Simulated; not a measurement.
H on the 1x1 (111) surface of rock-salt TiN (cut with top plane N), one in a 2x2 cell: adsorption energies (eV for each) against ½ H2(g) (plane waves, PAW). Structures relaxed with PBE; the other functionals are single points on them, with slab and gas at the same level. No dispersion, zero-point or thermal terms. Rows are starts at which the adsorbate stayed; left out, since it moved away, changed or didn't bind there, or the run didn't converge: bridge N (span 1.7 Å).

Host crystal: rock-salt TiN, a metal or without a clear band gap (PBE).

Model: 29-atom slab, 6.9 Å thick at the start under the adsorbate (thin: gaps and levels are the slab's own), 5x5x1 mesh, Fermi-Dirac 0.1 eV, dipole correction, 12 atoms held, the rest relaxed; each run with such symmetry as its start has; no spin, no spin-orbit, no U, no dispersion correction.

| site | PBE | RPBE | r2SCAN |
|---|---|---|---|
| top N | -1.06 | … | -1.02 |
| top Ti | 1.51 | … | 1.83 |
| hollow Ti | 0.56 | … | 0.76 |
| hollow N-N-N-Ti-Ti-Ti over N at depth 2.3 Å | 1.20 | … | 1.47 |

Problem. Some entries are withheld; supply them.

Solution. 
- top N, RPBE: -0.92
- top Ti, RPBE: 1.69
- hollow Ti, RPBE: 0.73
- hollow N-N-N-Ti-Ti-Ti over N at depth 2.3 Å, RPBE: 1.40

RPBE moves the energies by 0.17 eV on average against PBE and puts 'top N' lowest, as PBE does. r2SCAN moves the energies by 0.21 eV on average against PBE and puts 'top N' lowest, as PBE does.

The program is a first-principles code.
